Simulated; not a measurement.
# A computed series for VN: response to strain

Consider VN in the rock salt structure (space group Fm-3m, No. 225; a = 4.118 Å; relaxed with 0.1 eV smearing). Axes: x, y, z lie along the cube axes.

Strains are applied to the cell and any free atomic positions relax; under biaxial strain the out-of-plane vector relaxes too.

All numbers come from plane-wave PAW DFT at the PBE level (unnamed code 420 eV), no spin-orbit coupling, earlier PAW set.

Candidates:
(a) tensor shear ε_xy = −1.48 %
(b) biaxial strain +3.17 %, plane normal [111], relaxed out of plane
(c) tensor shear ε_yz = +3.35 %
(d) uniaxial strain ε_yy = +2.55 %
(e) uniaxial strain ε_xx = −3.69 %

Notes on the quantities. energy relative to the base: free energy F.

Order them by energy relative to the base, highest first.

(e) uniaxial strain ε_xx = −3.69 % (+27 meV/atom), (b) biaxial strain +3.17 %, plane normal [111], relaxed out of plane (+26 meV/atom), (c) tensor shear ε_yz = +3.35 % (+15 meV/atom), (d) uniaxial strain ε_yy = +2.55 % (+9.7 meV/atom), (a) tensor shear ε_xy = −1.48 % (+3.0 meV/atom)

No phonon test of stability was made. Starting moments died away, wholly or in part, for the base; another magnetic solution may exist. All final runs are without spin polarisation.
